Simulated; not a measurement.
The reference is Rh in the fcc (Cu type) structure (space group Fm-3m, No. 225; relaxed with 0.1 eV smearing).

```
CELL_PARAMETERS angstrom
      0.00000     1.87756     1.87756
      1.87756     0.00000     1.87756
      1.87756     1.87756     0.00000
ATOMIC_POSITIONS crystal
  Rh 0.00000 0.00000 0.00000
```

Cartesian axes are those of the cell as printed.

The values are results of LDA (PAW; 420 eV plane waves; without spin-orbit coupling), not measurements.

For the base:

```
Item                             Value
-----------------------------  -------
Shortest interatomic distance  2.655 Å
```

The change: uniaxial strain ε_zz = +1.50 %, all other strain components held at zero; the cell's single atom has no internal freedom to relax.

Question: Predict the new stress.

Answer: The stress (xx, yy, zz, yz, xz, xy; compression positive) amounts to (-3.2, -3.2, -7.1, 0.0, 0.0, 0.0) GPa.

Question: Predict the new energy relative to the base.

Answer: The energy increases by 4.5 meV/atom.

No phonon test of stability was made. The final runs are not spin-polarised.
